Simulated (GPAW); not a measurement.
GPAW run on a sheet of ZrSe2 (3 atoms in the cell): self-consistent single point.

Level of theory: PBE+U, GPAW PAW datasets PBE (gpaw-data 1.0.1) (plane waves; GPAW).

```
ZrSe2
1.0
    3.73673     0.00000     0.00000
   -1.86837     3.23611     0.00000
    0.00000     0.00000    17.09987
Zr Se
1 2
Direct
  0.00000   0.00000   0.50000
  0.33333   0.66667   0.59064
  0.66667   0.33333   0.40936
```

Reference input (self-consistent single point, DFT PBE, plane waves, GPAW PAW datasets PBE (gpaw-data 1.0.1)): mode = pw; ecut = 550 eV; xc = PBE; kpts = 7 7 1; mesh shift (steps) = 0 0 0; occupations.name = methfessel-paxton; occupations.width = 0.136 eV; occupations.order = 0; nbands = -7; convergence.density = 1e-05 e/electron; symmetry.symmorphic = false; symmetry.tolerance = 0.0005. This run's input differs from it in these lines:

```diff
@@ -15,6 +15,7 @@
             xc='PBE',
+            setups={'Zr': ':d,6.0'},
             kpts=(7, 7, 1),
             occupations={'name': 'methfessel-paxton', 'width': 0.136, 'order': 0},
-            nbands=-7,
-            convergence={'density': 1e-05},
+            nbands=-4,
+            convergence={'density': 1e-05, 'bands': -2},
             symmetry={'symmorphic': False, 'tolerance': 0.0005},
```

Output, abridged:

```
     iter     time        total  log10-change:
                         energy   eigst   dens
iter:   1 --:--:--   -15.164510   +0.68
iter:   2 --:--:--   -14.965053   -0.28  -1.01
iter:   3 --:--:--   -14.299308   -0.51  -1.05
iter:   4 --:--:--   -14.249249   -0.68  -1.26
iter:   5 --:--:--   -14.291580   -1.34  -1.38
iter:   6 --:--:--   -14.530520   -0.87  -1.60
iter:   7 --:--:--   -14.395225   -1.45  -1.50
iter:   8 --:--:--   -14.321421   -1.26  -1.71
iter:   9 --:--:--   -14.328351   -2.51  -2.33
iter:  10 --:--:--   -14.326990c  -2.03  -2.15
iter:  11 --:--:--   -14.326644c  -2.40  -2.48
iter:  12 --:--:--   -14.326399c  -3.07  -3.00
iter:  13 --:--:--   -14.326175c  -3.10  -3.06
iter:  14 --:--:--   -14.326372c  -3.39  -3.06
   [... 13 lines left out ...]
iter:  28 --:--:--   -14.326217c  -5.79  -4.78
iter:  29 --:--:--   -14.326217c  -5.87  -4.83
iter:  30 --:--:--   -14.326217c  -6.25  -4.93
iter:  31 --:--:--   -14.326217c  -6.37  -5.00
iter:  32 --:--:--   -14.326217c  -6.51  -5.06c
iter:  33 --:--:--   -14.326217c  -6.73  -5.13c
iter:  34 --:--:--   -14.326217c  -7.00  -5.31c
iter:  35 --:--:--   -14.326217c  -7.27  -5.43c
iter:  36 --:--:--   -14.326217c  -7.38  -5.52c
iter:  37 --:--:--   -14.326217c  -7.48c -5.60c
Converged after 37 iterations.

Dipole moment: (-0.000000, -0.000000, -0.000000) |e|*Ang

Energy contributions relative to reference atoms: (reference = -230100.635496)

Kinetic:        +31.895239
Potential:      -33.247948
External:        +0.000000
XC:             -13.264114
Entropy (-ST):   -0.000000
Local:           +0.290606
SIC:             +0.000000
--------------------------
Free energy:    -14.326217
Extrapolated:   -14.326217

Showing only first 2 kpts
 Kpt  Band  Eigenvalues  Occupancy
  0    10     -1.42363    2.00000
  0    11     -1.42362    2.00000
  0    12      1.00979    0.00000
  0    13      1.01002    0.00000

  1    10     -2.18262    2.00000
  1    11     -1.87142    2.00000
  1    12      0.83836    0.00000
  1    13      1.64499    0.00000

Fermi level: -0.78530

Gap: 1.422 eV
Transition (v -> c):
   [... lines left out ...]
Direct gap: 2.433 eV
Transition at: (s=0, k=0, n=11, [0.00, 0.00, 0.00])
Energy (eV): -14.326217

Forces in eV/Ang:
  0 Zr   -0.00000    0.00000    0.00000
  1 Se    0.00000    0.00000    1.21143
  2 Se   -0.00000   -0.00000   -1.21143

Stress tensor:
    -0.023970    -0.000000     0.000000
    -0.000000    -0.023970    -0.000000
     0.000000    -0.000000    -0.017892
Stress (GPa, Voigt): [-3.8405 -3.8405 -2.8666 -0.      0.     -0.    ]
```

The run converged in 37 iterations. GPAW prints stress with tension positive. Against the reference run the largest force goes from 0.602 to 1.211 eV/Å.

The starting cell was generated: these elements placed on a structure prototype, without a prior relaxation; it need not be a known phase or ordering of this composition. Its lattice was rescaled in the plane by a random factor within 2.5 % of one. Spin polarisation is off. The U value is a test value, and with U on an open shell several self-consistent states can exist. Forces in this geometry exceed 1 eV/Å.
